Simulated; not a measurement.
Start from Ba in the bcc (W type) structure (space group Im-3m, No. 229; a = 5.024 Å; relaxed with 0.1 eV smearing). Axes: x, y, z lie along the cube axes.

Level of theory: PBE, without spin-orbit coupling.

For the base:

- Pressure: 0.0 GPa
- Shortest interatomic distance: 4.351 Å

It is then changed as follows: biaxial strain −0.83 %, plane normal [111], relaxed out of plane (Cartesian); in-plane vectors clamped, the third vector and the atoms free.

### Question
Predict the new pressure, shortest interatomic distance, energy relative to the base and ratio −ε⊥/ε∥.

### Answer
The pressure (mean of the normal stresses, compression positive) hardly moves (0.0 GPa against 0.1 GPa); the shortest interatomic distance falls by 0.031 Å (4.351 Å → 4.320 Å); the energy rises by 0.7 meV/atom; the ratio −ε⊥/ε∥ amounts to 0.18.

Stability against distortions was not tested.
